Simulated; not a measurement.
The parent structure is KF in the rock salt structure (space group Fm-3m, No. 225; a = 5.421 Å). Axes: x, y, z lie along the cube axes.

(Cell as relaxed with PBE.)

Levels (PAW): PBE (420 eV, spin-orbit coupling left out); r2SCAN (500 eV, no spin-orbit coupling).

Each level relaxes its own structure.

```
base                      PBE    r2SCAN
-------------------  --------  --------
volume per atom      19.91 Å³  18.80 Å³
lattice parameter a   5.421 Å   5.318 Å
band gap              5.96 eV   6.91 eV
```

Now apply this change: strain tensor (xx, yy, zz, yz, xz, xy) = (−0.95, −0.02, −0.94, −0.14, −0.55, +0.28) %; the atoms relax in the strained cell.

```csv
quantity,PBE,r2SCAN
"stress (xx, yy, zz, yz, xz, xy; compression positive)","(0.74, 0.28, 0.74, 0.04, 0.15, -0.08) GPa",[?]
electron mass,0.55 mₑ (at Γ),[?]
shift of the gap caused by the change,+0.09 eV,[?]
gap character,direct at Γ,[?]
```

Question: Predict the r2SCAN column.

Answer: 
- stress (xx, yy, zz, yz, xz, xy; compression positive), r2SCAN: (0.93, 0.29, 0.93, 0.04, 0.13, -0.07) GPa
- electron mass, r2SCAN: 0.54 mₑ (at Γ)
- shift of the gap caused by the change, r2SCAN: +0.09 eV
- gap character, r2SCAN: direct at Γ

The two agree on the shift of the gap caused by the change and gap character. Neither level is exact; r2SCAN is the comparison here, not a measurement.

Masses are band curvatures over ±0.01 Å⁻¹ around the edge. No phonon test of stability was made. k-point labels follow each cell's own Brillouin zone.
